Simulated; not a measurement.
Consider KMgF3 in the cubic perovskite structure (space group Pm-3m, No. 221; a = 3.9913 Å). Axes: x, y, z lie along the cube axes.

Computed with PBEsol (plane waves to 420 eV, PAW, no spin-orbit coupling).

It is then changed as follows: a pure shear with ε_xy = ε_yx = 0.0067; the atoms relax in the strained cell.

Task: Predict the stress tensor and what it implies for the stiffness.

Result: Stress of the strained cell less that of the base (GPa, compression positive):
```
   0.01   -0.61    0.00
  -0.61    0.01    0.00
   0.00    0.00    0.00
```

Then −Δσ/γ with γ = 2ε = 0.0134 gives relaxed-ion elastic constants: C66 ≈ 45 GPa.

Whether these cells are dynamically stable was not tested.

The program is a quantum-chemistry and plane-wave code.
